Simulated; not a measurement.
Unnamed-code run on NiSb (P3m1, 4 atoms in the cell): self-consistent single point.

Level of theory: PBE (plane waves, PAW; the unnamed code).

```yaml
crystal:
  lattice:
    - [1.95911, -3.39327, 0.00000]
    - [1.95911, 3.39327, 0.00000]
    - [0.00000, 0.00000, 5.11461]
  atoms:
    - { symbol: Ni, position: [0.00000, 0.00000, 0.50978] }
    - { symbol: Ni, position: [0.00000, 0.00000, 0.00000] }
    - { symbol: Sb, position: [0.33333, 0.66667, 0.25000] }
    - { symbol: Sb, position: [0.66667, 0.33333, 0.75000] }
```

Reference input (self-consistent single point, DFT, PBE, plane waves, default PAW files): basis.ecutwfc = 30.9 Ry; kpoints.mp_grid.grid = 8 8 6; hamiltonian.xc = pbe; hamiltonian.pseudopotentials = {kind: paw} (the program's default PAW files); scf.occupations.method = gaussian; scf.occupations.width = 0.0073 Ry. This run's input differs from it in these lines:

Unnamed-code input:
```diff
@@ -12,3 +12,3 @@
 basis:
-  ecutwfc: 30.9 Ry
+  ecutwfc: 18.4 Ry
 kpoints:
```

Output, abridged:

```
SCF iter   1: F=—  HF=-24642.699001 eV  |F-HF|=—  |Δ(HF+E_count)|=         —  Δρ=3.06e-2  dr2=1.90e-1  ethr=1.77e-3  ⟨swp⟩=6.2  Hψ=7609  notcnv=0  defer=13
all-band conjugate gradients solve this SCF's bands
preconditioner: auto → Kerker (q_TF=auto, 2.715 Å⁻¹)
SCF iter   2: F=—  HF=-24642.408673 eV  |F-HF|=—  |Δ(HF+E_count)|=   2.90e-1  Δρ=1.84e-2  dr2=2.00e-1  ethr=2.89e-4  ⟨swp⟩=2.0  Hψ=4298  notcnv=0  defer=102
   [... lines left out ...]
SCF iter   5: F=—  HF=-24642.324442 eV  |F-HF|=—  |Δ(HF+E_count)|=   3.46e-4  Δρ=1.52e-4  dr2=1.02e-5  ethr=2.30e-7  ⟨swp⟩=2.7  Hψ=3652  notcnv=0  defer=102
SCF iter   6: F=—  HF=-24642.324460 eV  |F-HF|=—  |Δ(HF+E_count)|=   1.76e-5  Δρ=4.89e-5  dr2=2.16e-6  ethr=1.55e-8  ⟨swp⟩=2.2  Hψ=2483  notcnv=0  defer=102
SCF iter   7: F=—  HF=-24642.324459 eV  |F-HF|=—  |Δ(HF+E_count)|=   3.70e-7  Δρ=1.39e-5  dr2=1.55e-7  ethr=3.28e-9  ⟨swp⟩=2.5  Hψ=2700  notcnv=0  defer=102
SCF iter   8: F=-24642.324459 eV  HF=-24642.324459 eV  |F-HF|=2.35e-9  |Δ(HF+E_count)|=   1.79e-8  Δρ=4.12e-6  dr2=1.08e-8  ethr=1.52e-10  ⟨swp⟩=8.7  Hψ=7936  notcnv=0
SCF 1 converged in 8 iterations: F = -24642.324459 eV  dr2 = 1.08e-8
Free energy (F): -24642.324459 eV
Internal energy: -24642.315739 eV  (E = F + TS)
E sigma→0 (E₀):  -24642.320099 eV
Entropy (-TS):   -0.008721 eV (-2.180 meV/atom)
Fermi energy:    15.406747 eV
--- Forces (eV/Å), atoms counted from 1 ---
  atom   1  Ni    -0.00000000     0.00000000    -0.38595834
  atom   2  Ni     0.00000000     0.00000000     0.23162777
  atom   3  Sb     0.00000000    -0.00000000     0.06982666
  atom   4  Sb     0.00000000     0.00000000     0.08450032
--- Stress (GPa, compression-positive) ---
        5.789319      -0.000000      -0.000000
        0.000000       5.789319      -0.000000
        0.000000      -0.000000       6.483846
  P = ⅓ Tr σ = 6.0208 GPa (60.208 kbar)
  The stress holds the Pulay correction. Without it, at fixed plane waves, as pw.x and ABINIT print it: P = -107.5452 GPa
```

The run converged in 8 iterations. Against the reference run the free energy goes up by 1.77 eV/atom, the pressure goes from 4.82 to 6.02 GPa and the largest force goes from 0.485 to 0.386 eV/Å.

The starting cell has typed, rounded lattice constants, without a prior relaxation at this level. Its lattice was rescaled by up to half a per cent. One atom was moved a little off its site on purpose. Spin polarisation is off. The unnamed code's pressure includes its estimate of the finite-basis (Pulay) stress. Without the estimate this run gives -107.55 GPa. The cutoff lies below the one recommended for these files.
